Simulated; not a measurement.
**TaN, alloy series**

Base system: TaN in the rock salt structure (space group Fm-3m, No. 225; a = 4.4161 Å).

The other end (x = 1) is NbN in the rock salt structure (space group Fm-3m, No. 225): 10.80 Å³/atom, gap zero.

Nb replaces a fraction x of Ta; each row is one arrangement (x, atoms in the cell, starting space group or random), fully relaxed.

The values are results of Kohn–Sham DFT with the PBE functional, run with PAW and 420 eV plane waves, no spin-orbit coupling, earlier PAW set, not measurements.

Notes on the quantities. mixing energy: to 0.01 eV only: unlike meshes or grids.

| change | shortest interatomic distance | density | mixing energy |
|---|---|---|---|
| base | 2.208 Å | 15.04 g/cm³ | – |
| x(Nb) = 0.333, 6 atoms, I4/mmm | 2.137 Å | 12.73 g/cm³ | -0.01 eV/atom |
| x(Nb) = 0.5, 8 atoms, P4/nmm | 2.196 Å | 11.61 g/cm³ | -0.06 eV/atom |
| x(Nb) = 0.667, 6 atoms, I4/mmm | 2.154 Å | 10.46 g/cm³ | -0.01 eV/atom |
| x(Nb) = 0.75, 8 atoms, R-3m | 2.185 Å | 9.91 g/cm³ | -0.01 eV/atom |

These are small ordered cells, not random alloys; other orderings at the same x differ. The mixing energies are taken against the two rock salt ends, where symmetry holds all atoms on their ideal sites. In the mixed cells atoms can shift off these sites, and at x = 0.5 the layers buckle, so the negative values include the energy of such distortions and don't by themselves show that Ta and Nb favour mixing. Whether these cells are dynamically stable was not tested. The final runs are not spin-polarised. This is not the structure that TaN has at room temperature and ambient pressure.
